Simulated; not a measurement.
# GaP, thickness series

The reference is GaP in the zinc blende structure (space group F-43m, No. 216; a = 5.506 Å). Axes: x, y, z lie along the cube axes.

Free-standing slabs (2 atom(s) a layer) normal to [110] with 15 Å of vacuum; in-plane cell held at bulk.

Method: PBE (PAW; 420 eV plane waves; spin-orbit coupling left out).

Only one of these has no band gap. Which?
A. 4 layers
B. 2 layers
C. 1 layer

C, 1 layer. Computed: 1 layer: zero; 4 layers: 1.30 eV; 2 layers: 1.90 eV

Whether these cells are dynamically stable was not tested. All final runs are without spin polarisation. The zero or small gap of GaP can change with the level of theory.
